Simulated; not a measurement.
Structure of amorphous hafnia (Hf18O36) (periodic cell):

```xyz
54
Lattice="9.1329 -0.0397 -0.0421 -0.0397 9.3410 0.0171 -0.0421 0.0171 8.4994" Properties=species:S:1:pos:R:3 pbc="T T T"
Hf     4.7306     8.9235     3.9360
Hf     8.3605     3.4419     0.4428
Hf     0.0500     6.1722     5.9915
Hf     4.3829     1.0953     8.2127
Hf     5.9679     7.2701     7.5898
Hf     5.9995     5.8215     4.2615
Hf     8.4781     6.9536     2.0505
Hf     2.5431     2.3842     2.1619
Hf     1.6241     5.3239     0.3869
Hf     3.3494     3.9722     6.0378
Hf     1.5262     8.7336     0.0354
Hf     6.5090     3.5689     6.3452
Hf     1.6399     0.6588     5.3909
Hf     4.8185     4.7866     0.9063
Hf     7.5265     0.4032     6.3097
Hf     5.7482     2.5403     3.2170
Hf     8.3868     0.8118     2.8895
Hf     2.3634     6.5639     3.5209
O      4.5894     2.5946     1.3095
O      8.7996     0.1411     4.7376
O      9.0255     8.9548     1.4771
O      5.6614     8.7247     5.6078
O      6.8737     1.9880     4.9442
O      6.4703     4.3037     8.3264
O      7.0505     7.2315     3.3740
O      0.4268     6.8044     4.0565
O      5.0017     3.8457     4.7383
O      7.3143     6.8930     0.4971
O      0.1703     4.6819     7.4776
O      0.3892     0.3045     7.1342
O      3.9935     1.5373     3.6913
O      2.8859     0.6096     1.1288
O      7.6886     2.2020     7.3864
O      7.8049     7.5070     6.4634
O      5.9380     4.6107     2.5926
O      7.6694     4.8777     5.2116
O      4.3928     6.9141     3.5723
O      9.0435     5.0636     1.5616
O      1.3537     6.9674     7.5295
O      4.7560     2.5596     6.9552
O      1.1547     1.6191     3.3813
O      2.1110     2.5224     5.7703
O      4.5707     6.6690     0.3869
O      6.2592     0.4847     2.8346
O      2.8880     4.6828     2.1662
O      1.1947     2.9344     0.8021
O      1.6550     7.0933     1.5896
O      6.0123    -0.0070     8.0131
O      7.6598     2.5227     2.1216
O      3.1999     4.4810     7.9763
O      2.2199     5.4049     5.1898
O      5.3663     5.7307     6.2719
O      2.9728     0.1189     7.1078
O      2.6232     8.5437     4.3366
```

Computed with PBE, scalar-relativistic without spin-orbit coupling (plane waves to 420 eV, PAW).

It comes from a melt-quench run on a machine-learned potential (CHGNet), relaxed afterwards by DFT. O atoms were pushed apart under 1.9 Å during the dynamics, to hinder bonds among them. The hot cell started wider than the set density and was brought back towards it in steps. It is the lowest in DFT energy of 2 quenches. It is a model cell: composition and starting density were chosen by hand, and all elements were melted together. No dispersion term was used. A short ab initio anneal came between quench and relaxation. Its density started from a set value of 8.64 and ended at 8.68 g/cm³. The simulated quench (nominally 480 K/ps over its main leg) is rapid and tends to freeze in more defects than a deposited or slowly cooled glass has. Values belong to this one cell and scatter from quench to quench. Volume and shape were free in the relaxation. On a 2×2×2 Γ-centred mesh force components of up to 0.15 eV/Å stay, since the relaxation ran on the zone centre alone.

Cut-offs for bonds: Hf-Hf 3.34 Å, Hf-O 2.58 Å, O-O 1.58 Å. Two cations that share two anions don't count as bonded, nor two that share one unless they lie closer than Hf-Hf 3.25 Å.

Question: Give the coordination numbers, mean bond lengths and angles.

Answer: 
```
Quantity                                                           Value
---------------------------------  -------------------------------------
Mean coordination of Hf by anions   6.00 (4 with 5, 10 with 6, 4 with 7)
Mean coordination of O              3.00 (4 with 2, 28 with 3, 4 with 4)
Mean Hf-O bond                     2.127 Å (spread 0.117 Å, 108 counted)
Bond angle at Hf                               mean 103.4°, spread 28.7°
Bond angle at O                                mean 115.1°, spread 18.4°
```

Question: List the pairs of like atoms that count as bonded by the rules above.

Answer: There are none by these rules.
